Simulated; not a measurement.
Start of a relaxation of BAs/InN zinc blende (001) superlattice In6As7B6N5 on BAs, with like interfaces (InN held in this type, which need not be the stable form):

```xyz
24
Lattice="3.4010 0.0000 0.0000 0.0000 3.4010 0.0000 0.0000 0.0000 29.9748" Properties=species:S:1:pos:R:3 pbc="T T T"
B      0.0000     0.0000     1.2022
As     1.7005     0.0000     2.4044
B      1.7005     1.7005     3.6066
As     0.0000     1.7005     4.8088
B      0.0000     0.0000     6.0111
As     1.7005     0.0000     7.2133
B      1.7005     1.7005     8.4155
As     0.0000     1.7005     9.6177
B      0.0000     0.0000    10.8199
As     1.7005     0.0000    12.0221
B      1.7005     1.7005    13.2243
As     0.0000     1.7005    14.4266
In     0.0000     0.0000    15.6798
N      1.7005     0.0000    16.9839
In     1.7005     1.7005    18.2881
N      0.0000     1.7005    19.5923
In     0.0000     0.0000    20.8965
N      1.7005     0.0000    22.2007
In     1.7005     1.7005    23.5049
N      0.0000     1.7005    24.8091
In     0.0000     0.0000    26.1133
N      1.7005     0.0000    27.4174
In     1.7005     1.7005    28.7216
As     0.0000     1.7005     0.0000
```

Method: PBE (plane waves to 420 eV, PAW). No spin–orbit coupling. Its k-point mesh 9×9×1, Fermi–Dirac width 0.01 eV.

Held fixed: cell quantities a, b, angles; free forces relaxed under 0.02 eV/Å.

What does it relax into, and how much energy is released?

The energy falls by 6.893 eV, and the end has space group P-4m2, which the start had and the run cannot lower.

```xyz
24
Lattice="3.4010 0.0000 0.0000 0.0000 3.4010 0.0000 0.0000 0.0000 31.8011" Properties=species:S:1:pos:R:3 pbc="T T T"
B      0.0000     0.0000     1.6171
As     1.7005     0.0000     2.8392
B      1.7005     1.7005     4.0433
As     0.0000     1.7005     5.2480
B      0.0000     0.0000     6.4503
As     1.7005     0.0000     7.6527
B      1.7005     1.7005     8.8552
As     0.0000     1.7005    10.0575
B      0.0000     0.0000    11.2622
As     1.7005     0.0000    12.4663
B      1.7005     1.7005    13.6884
As     0.0000     1.7005    14.8565
In     0.0000     0.0000    16.8770
N      1.7005     0.0000    18.1695
In     1.7005     1.7005    19.5553
N      0.0000     1.7005    20.8665
In     0.0000     0.0000    22.2210
N      1.7005     0.0000    23.5533
In     1.7005     1.7005    24.8856
N      0.0000     1.7005    26.2400
In     0.0000     0.0000    27.5513
N      1.7005     0.0000    28.9370
In     1.7005     1.7005    30.2295
As     0.0000     1.7005     0.4490
```
